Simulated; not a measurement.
Consider AlN in the zinc blende structure (space group F-43m, No. 216).

```
AlN
1.0
    0.00000     2.20159     2.20159
    2.20159     0.00000     2.20159
    2.20159     2.20159     0.00000
Al N
1 1
Cartesian
  0.00000   0.00000   0.00000
  1.10079   1.10079   1.10079
```

Cartesian axes are those of the cell as printed.

Level of theory: PBE (plane waves to 420 eV, PAW, without spin-orbit coupling).

For the base:

| Item | Value |
|---|---|
| Smallest direct gap | 3.98 eV |
| Valence-band top at Γ | 0.00, 0.00, 0.00 eV |

One thing is altered: tensor shear ε_xy = +1.71 % (engineering shear γ = 0.0342); the atoms relax in the strained cell.

How does this affect the stress, smallest direct gap, valence-band top at Γ and energy relative to the base?

The stress (xx, yy, zz, yz, xz, xy; compression positive) is (0.15, 0.15, -0.06, 0.00, 0.00, -6.09) GPa; the smallest direct gap shrinks by 0.17 eV (3.98 eV → 3.81 eV); the valence-band top at Γ (three highest levels, from the VBM) goes from 0.00, 0.00, 0.00 eV to 0.00, -0.15, -0.28 eV; the energy increases by 6.9 meV/atom.

Stability against distortions was not tested. This is not the structure that AlN has at room temperature and ambient pressure.

The program is a first-principles code.
